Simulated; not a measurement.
Take NbAs (space group I4_1md, No. 109) as the base.

```
NbAs
1.0
   -1.71967     1.71967     5.79648
    1.71967    -1.71967     5.79648
    1.71967     1.71967    -5.79648
Nb As
2 2
Direct
  0.99874   0.99874   0.00000
  0.74874   0.24874   0.50000
  0.41726   0.41726   0.00000
  0.16726   0.66726   0.50000
```

Calculations: PBEsol, PAW, 420 eV (no spin-orbit coupling).

Base values:

* **Volume per atom**: 17.14 Å³

Modification: every As is replaced by In, then cell and atoms are relaxed.

Task: What does the calculation give for the volume per atom after the change?

Result: The volume per atom grows by 1.97 Å³, from 17.14 Å³ to 19.11 Å³.

Whether these cells are dynamically stable was not tested. As relaxed here, NbIn is a hypothetical phase, not in the database extracts checked. All final runs are without spin polarisation. NbIn (to I4_1/amd) changed shape or symmetry markedly on relaxing and may have left the parent's structure type.
